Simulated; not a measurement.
## TiB2: response to strain

Start from TiB2 (space group P6/mmm, No. 191; a = 3.032 Å, c = 3.224 Å; relaxed with 0.1 eV smearing). Axes: x lies along a and z along c of the hexagonal cell.

Strains are applied to the cell and any free atomic positions relax.

The values are results of plane-wave PAW DFT at the PBE level (unnamed code 420 eV), no spin-orbit coupling, not measurements.

Notes on the quantities. pressure: mean of the normal stresses, compression positive; energy relative to the base: free energy F.

```
case                            pressure  energy relative to the base       space group  volume per atom
------------------------------  --------  ---------------------------  ----------------  ---------------
base                             0.0 GPa                   0 meV/atom  P6/mmm (No. 191)          8.56 Å³
isotropic strain −4.20 %        42.0 GPa                          [?]  P6/mmm (No. 191)          7.52 Å³
isotropic strain −2.33 %             [?]                 +36 meV/atom  P6/mmm (No. 191)          7.97 Å³
uniaxial strain ε_xx = +1.63 %  -4.2 GPa                +4.5 meV/atom     Cmmm (No. 65)          8.70 Å³
uniaxial strain ε_zz = −1.77 %   4.1 GPa                +3.9 meV/atom  P6/mmm (No. 191)          8.41 Å³
uniaxial strain ε_zz = +1.37 %  -2.9 GPa                +2.2 meV/atom  P6/mmm (No. 191)          8.67 Å³
```

**Question.** Fill in the withheld entries from the trend.

**Answer.** 
- isotropic strain −4.20 %, energy relative to the base: +122 meV/atom
- isotropic strain −2.33 %, pressure: 20.7 GPa

Whether these cells are dynamically stable was not tested. All final runs are without spin polarisation.
